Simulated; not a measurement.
**Lattice thermal conductivity of CsCaF$_{3}$ in the cubic perovskite structure**

Method: the linearised phonon Boltzmann equation (three-phonon plus isotope scattering); PBEsol; third-order constants from a 40-atom supercell out to 4.2 Å, harmonic mesh 4×4×4, k mesh 8×8×8, scattering mesh 11×11×11. The cell is a database entry relaxed within its symmetry; it need not be the phase found at ambient conditions. Unless called populations, κ holds the coherence term between modes besides the Boltzmann populations.

```tsv
T (K)	κ (W/m/K)	κ, relaxation time	coherences (mean)
100	6.1	6.1	0.12
150	5.1	5.1	0.17
200	4.3	4.2	0.21
250	3.6	3.6	0.23
300	3.2	3.1	0.25
400	2.5	2.5	0.27
500	2.1	2.1	0.29
600	1.8	1.8	0.30
800	1.5	1.5	0.31
```

```json
{
  "highest_phonon_frequency": "13.3 THz",
  "exponent n of κ ∝ T⁻ⁿ above 300 K": "0.78"
}
```

Four-phonon, boundary and defect scattering are left out; adding them would lower the computed value.

Whether this phase is the stable one at each condition was not tested.

The PAW data sets were generated under PBE and serve the other functionals too.
